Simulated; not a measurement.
# Hf, response to strain

The parent structure is Hf in the hcp (Mg type) structure (space group P6_3/mmc, No. 194; relaxed with 0.1 eV smearing).

```
CELL_PARAMETERS angstrom
      3.19829     0.00000     0.00000
     -1.59915     2.76980     0.00000
      0.00000     0.00000     5.04882
ATOMIC_POSITIONS crystal
  Hf 0.66667 0.33333 0.75000
  Hf 0.33333 0.66667 0.25000
```

Cartesian axes are those of the cell as printed.

Strains are applied to the cell and any free atomic positions relax.

The values are results of r2SCAN (PAW, no SOC), not measurements.

Candidates:
(a) uniaxial strain ε_xx = −3.00 %
(b) uniaxial strain ε_xx = −0.50 %
(c) uniaxial strain ε_xx = −2.50 %
(d) uniaxial strain ε_xx = −2.00 %

Notes on the quantities. energy relative to the base: free energy F.

Order them by energy relative to the base, highest first.

(a) uniaxial strain ε_xx = −3.00 % (+13 meV/atom), (c) uniaxial strain ε_xx = −2.50 % (+8.6 meV/atom), (d) uniaxial strain ε_xx = −2.00 % (+5.5 meV/atom), (b) uniaxial strain ε_xx = −0.50 % (+0.3 meV/atom)

No phonon test of stability was made. All final runs are without spin polarisation.
